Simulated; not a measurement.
## ZnSiP2, response to strain

Start from ZnSiP₂ in the chalcopyrite structure (space group I-42d, No. 122).

```
ZnSiP2
1.0
   -2.70926     2.70926     5.26983
    2.70926    -2.70926     5.26983
    2.70926     2.70926    -5.26983
Zn Si P
2 2 4
Direct
  0.00000   0.00000   0.00000
  0.75000   0.25000   0.50000
  0.50000   0.50000   0.00000
  0.25000   0.75000   0.50000
  0.87500   0.85768   0.48268
  0.14232   0.62500   0.01732
  0.37500   0.39232   0.51732
  0.60768   0.12500   0.98268
```

Cartesian axes are those of the cell as printed.

Strains are applied to the cell and any free atomic positions relax; under biaxial strain the out-of-plane vector relaxes too.

The values are results of Kohn–Sham DFT with the PBE functional, run with PAW and 420 eV plane waves, no SOC, not measurements.

| biaxial strain, plane normal [001], relaxed out of plane (%) | band gap (eV) |
|---|---|
| 0 | 1.36 |
| 0.75 | 1.28 |
| 1.5 | 1.21 |
| 2.25 | ? |
| 3 | 1.08 |

Question: Fit E_g = E₀ + Dε (ε in %) to the rows shown and predict the withheld row.

Answer: Least squares on the printed values gives E₀ = 1.35 eV, D = -92.6 meV per % of strain (largest residual 0.01 eV); this predicts 1.15 eV, and the run gives 1.14 eV, in agreement.

Stability against distortions was not tested.
